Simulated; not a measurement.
A structure of Be 6H (hchhhc) (a stacking that need not occur in nature) off equilibrium:

```
CELL_PARAMETERS angstrom
      2.23373     0.00000     0.00000
     -1.11686     1.93446     0.00000
      0.00000     0.00000    10.94298
ATOMIC_POSITIONS crystal
  Be 0.00000 0.00000 0.00000
  Be 0.66667 0.33333 0.16667
  Be 0.33333 0.66667 0.33333
  Be 0.66667 0.33333 0.50000
  Be 0.33333 0.66667 0.66667
  Be 0.66667 0.33333 0.83333
```

These are PBE (plane waves to 420 eV, PAW) values and carry that method's errors. Spin–orbit coupling is left out. Its k-point mesh 27×27×8, Fermi–Dirac width 0.1 eV.

**Question.** What forces act on the atoms (eV/Å, in the order given), and what is the pressure?

**Answer.** 
```
atom     Fx     Fy      Fz
----  -----  -----  ------
Be1   0.000  0.000   0.000
Be2   0.000  0.000  -0.013
Be3   0.000  0.000   0.102
Be4   0.000  0.000   0.000
Be5   0.000  0.000  -0.102
Be6   0.000  0.000   0.013
```

Pressure: 0.17 GPa.
